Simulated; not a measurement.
How the band gap of wurtzite BN (high-pressure phase) moves with the method

No measured value is used here.

```json
[
 {"level (code)": "LDA", "value (eV)": "4.99 (indirect)", "cell (Å³/atom)": "5.85"},
 {"level (code)": "PBE", "value (eV)": "5.22 (indirect)", "cell (Å³/atom)": "5.85"},
 {"level (code)": "PBE-D4", "value (eV)": "5.20", "cell (Å³/atom)": "5.88"},
 {"level (code)": "r²SCAN", "value (eV)": "5.77 (indirect)", "cell (Å³/atom)": "5.85"},
 {"level (code)": "r²SCANh", "value (eV)": "6.50 (indirect)", "cell (Å³/atom)": "5.86"},
 {"level (code)": "G0W0@PBE", "value (eV)": "7.22 (indirect)", "cell (Å³/atom)": "5.91"}
]
```

Computed values are for a static lattice.  PBE-D4: the gap is read on the k mesh or supercell of the run alone and can be too large. G0W0@PBE: the correction to the complete basis was taken at k points off the band edges. LDA, PBE and r²SCAN share one published cell; G0W0@PBE is at another, slightly larger published cell; PBE-D4 at the level's own equilibrium cell; r²SCANh at the level's own equilibrium cell. Cutoffs and k meshes differ between the levels. The program's density-functional and Hartree–Fock values are scalar-relativistic unless marked +SOC, with PAW data made under PBE.

The program is a first-principles code.
